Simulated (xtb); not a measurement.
xtb 6.7.1, GFN2-xTB: Sr(NMe2)(Cp) (C[N](C)[Sr+].c1cc[cH-]c1), 20 atoms. The geometry is a generated start, not checked to be a minimum at this level.

| Property | Value |
|---|---|
| method | GFN2-xTB |
| --acc | 1 (default) |
| --etemp (K) | 300 (default) |
| detailed input (--input) | none: ANC optimiser, Lindh (1995) Hessian, microcycle=20, maxdispl=1.0, hlow=0.01 (default) |
| basis functions | 53 |
| valence electrons | 46 |

```xyz
20

Sr     1.4726    -0.8132    -0.7347
N      1.0081     0.2846     1.3326
C      0.8675     1.7081     1.1972
C      1.7970    -0.0255     2.4943
H      0.3396     2.1148     2.0691
H      1.8369     2.2416     1.1350
H      0.2746     1.9332     0.3080
H      2.8012     0.4380     2.4824
H      1.2892     0.3428     3.3960
H      1.9067    -1.1088     2.5846
C     -0.8722    -1.8075    -1.7574
C     -0.5640    -0.6213    -2.5318
C     -1.2969     0.4286    -1.9820
C     -2.0204    -0.0635    -0.8972
C     -1.7680    -1.4346    -0.7687
H     -0.6524    -2.8229    -2.0742
H     -0.1242    -0.6352    -3.5230
H     -1.3411     1.4373    -2.3703
H     -2.7169     0.5031    -0.3010
H     -2.2373    -2.0994    -0.0588
```

The structure is relaxed from this start with --opt LEVEL for the levels crude, sloppy, loose, lax, normal, tight, vtight, extreme, once each. Up to the end of the extreme run atoms move by at most 0.49 Å along an axis.

### Question
What is the loosest level that ends within 1 meV of the extreme run, and how many cycles does it take?

### Answer
vtight: 44 cycles against 68, ending 0.35 meV above.

```json
[
 {"level": "crude", "cycles": "1", "energy above the extreme run (meV)": "5.8", "gradient norm (eV/Å)": "0.11"},
 {"level": "sloppy", "cycles": "1", "energy above the extreme run (meV)": "5.8", "gradient norm (eV/Å)": "0.11"},
 {"level": "loose", "cycles": "1", "energy above the extreme run (meV)": "5.8", "gradient norm (eV/Å)": "0.11"},
 {"level": "lax", "cycles": "1", "energy above the extreme run (meV)": "5.8", "gradient norm (eV/Å)": "0.11"},
 {"level": "normal", "cycles": "6", "energy above the extreme run (meV)": "4.4", "gradient norm (eV/Å)": "0.031"},
 {"level": "tight", "cycles": "22", "energy above the extreme run (meV)": "1.5", "gradient norm (eV/Å)": "0.0052"},
 {"level": "vtight", "cycles": "44", "energy above the extreme run (meV)": "0.35", "gradient norm (eV/Å)": "0.0036"},
 {"level": "extreme", "cycles": "68", "energy above the extreme run (meV)": "—", "gradient norm (eV/Å)": "0.0024"}
]
```
